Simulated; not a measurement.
We consider L1₂ (Cu3Au-type) Pd₃Fe, described by LDA (plane waves, PAW).

Total energies, extrapolated to zero smearing (they compare only within this program, potentials and cutoff):

Magnetic elements are taken in their magnetic phases.

| system | energy (eV/atom) |
|---|---|
| L1₂ (Cu3Au-type) Pd₃Fe, relaxed | -6238.4734 |
| bcc Fe | -4419.9419 |
| fcc Pd | -6844.5858 |

Problem. Work out the enthalpy of formation per atom.

Solution. ΔH_f ≈ ΔE = -6238.4734 − [1 × (-4419.9419) + 3 × (-6844.5858)]/4 = -0.049 eV/atom (0 K, no vibrations). The reference value is -0.166 ± 0.03 eV/atom (measured, 298 K, copied from a table, unchecked, not corrected to a static lattice; as tabulated in Wang et al. (2021), doi:10.1038/s41598-021-94550-5), a difference of +0.117 eV/atom.

The PAW data were made under PBE.

The crystal was run with parallel moments.
